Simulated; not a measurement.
# A computed series for MgF2: response to strain

The parent structure is MgF$_{2}$ in the rutile structure (space group P4_2/mnm, No. 136; a = 4.6984 Å, c = 3.0928 Å). Axes: x, y, z lie along a, b, c of the conventional cell.

Strains are applied to the cell and any free atomic positions relax; under biaxial strain the out-of-plane vector relaxes too; under stress the whole cell relaxes.

Levels (PAW): PBE (420 eV, without spin-orbit coupling); r2SCAN (500 eV, no spin-orbit coupling).

The base cell above is that of PBE; each level relaxes its own structures.

```csv
case,"band gap, PBE","band gap, r2SCAN"
"biaxial strain −0.51 %, plane normal [001], relaxed out of plane",6.87 eV,8.11 eV
isotropic strain −5.62 %,8.08 eV,9.40 eV
isotropic strain −3.51 %,7.58 eV,8.87 eV
uniaxial strain ε_zz = +2.60 %,6.63 eV,7.85 eV
uniaxial strain ε_zz = +3.00 %,6.60 eV,7.82 eV
tensor shear ε_yz = +0.47 %,6.83 eV,8.07 eV
"uniaxial stress, 0.5 GPa compression along z",6.85 eV,8.09 eV
"uniaxial stress, 5 GPa compression along x",6.95 eV,8.21 eV
```

PBE lies below r2SCAN in every row, by 1.22 eV to 1.32 eV. They put the cases in the same order.

Stability under load was not tested beyond the relaxation.
